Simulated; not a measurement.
Start of a relaxation of zinc blende InP, (110) cell, strained to AlAs (held in plane at the lattice of AlAs):

```
CELL_PARAMETERS angstrom
      4.05122     0.00000     0.00000
      0.00000     5.72716     0.00000
      0.00000     0.00000     4.32767
ATOMIC_POSITIONS crystal
  In 0.00000 0.00000 0.00000
  P  0.50000 0.25000 0.00000
  In 0.50000 0.50000 0.50000
  P  0.00000 0.75000 0.50000
```

Level of theory: PBE (plane waves to 420 eV, PAW). Scalar-relativistic, without spin–orbit coupling. Its k-point mesh 8×6×7, Fermi–Dirac width 0.01 eV.

Held fixed: cell quantities a, b, angles; free forces relaxed under 0.01 eV/Å.

Q: What does it relax into, and how much energy is released?

A: The energy falls by 0.042 eV, and the end has space group Imm2, which the start had and the run cannot lower.

```
CELL_PARAMETERS angstrom
      4.05122     0.00000     0.00000
      0.00000     5.72716     0.00000
      0.00000     0.00000     4.33963
ATOMIC_POSITIONS crystal
  In 0.00000 0.99350 0.00000
  P  0.50000 0.25650 0.00000
  In 0.50000 0.49350 0.50000
  P  0.00000 0.75650 0.50000
```
